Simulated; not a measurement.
Start from NbB$_{2}$ (space group P6/mmm, No. 191; a = 3.096 Å, c = 3.289 Å; relaxed with 0.1 eV smearing).

All numbers come from PBEsol, PAW, 420 eV (scalar-relativistic without spin-orbit coupling).

For the base:

The pressure is 0.0 GPa.

Now apply this change: every lattice vector is shortened by 1.12 %, atoms relaxed at fixed cell.

Q: What happens to the energy relative to the base and pressure?

A: The energy goes up by 10 meV/atom; the pressure (mean of the normal stresses, compression positive) goes from zero to 10.9 GPa.

The cells carry an imposed strain or load. Whether these cells are dynamically stable was not tested. All final runs are without spin polarisation. An odd electron count without spin: NbB2.
